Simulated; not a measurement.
## Response to strain in TiO2

The parent structure is TiO2 in the rutile structure (space group P4_2/mnm, No. 136; a = 4.5912 Å, c = 2.9390 Å). Axes: x, y, z lie along a, b, c of the conventional cell.

Strains are applied to the cell and any free atomic positions relax.

Method: PBEsol (PAW, without spin-orbit coupling).

Notes on the quantities. energy relative to the base: free energy F; pressure: mean of the normal stresses, compression positive.

| case | energy relative to the base | volume per atom | electron mass | band gap | pressure |
|---|---|---|---|---|---|
| base | 0 meV/atom | 10.33 Å³ | 0.54 mₑ along c, 1.1 mₑ across (at Γ) | 1.87 eV | 0.00 GPa |
| uniaxial strain ε_zz = −3.00 % | +15 meV/atom | 10.02 Å³ | 0.50 mₑ along z, 1.0 mₑ across (at Γ) | 1.92 eV | 8.91 GPa |
| uniaxial strain ε_zz = −2.40 % | +9.7 meV/atom | 10.08 Å³ | 0.51 mₑ along z, 1.1 mₑ across (at Γ) | 1.91 eV | 7.01 GPa |
| uniaxial strain ε_zz = −1.80 % | +5.4 meV/atom | 10.14 Å³ | 0.51 mₑ along z, 1.1 mₑ across (at Γ) | 1.91 eV | 5.18 GPa |
| uniaxial strain ε_zz = −1.20 % | +2.4 meV/atom | 10.20 Å³ | 0.52 mₑ along z, 1.1 mₑ across (at Γ) | 1.89 eV | 3.40 GPa |
| uniaxial strain ε_zz = −0.60 % | +0.6 meV/atom | 10.26 Å³ | 0.53 mₑ along z, 1.1 mₑ across (at Γ) | 1.88 eV | 1.67 GPa |

Effective masses come from finite differences of ±0.01 Å⁻¹. No phonon test of stability was made. The final runs are not spin-polarised.
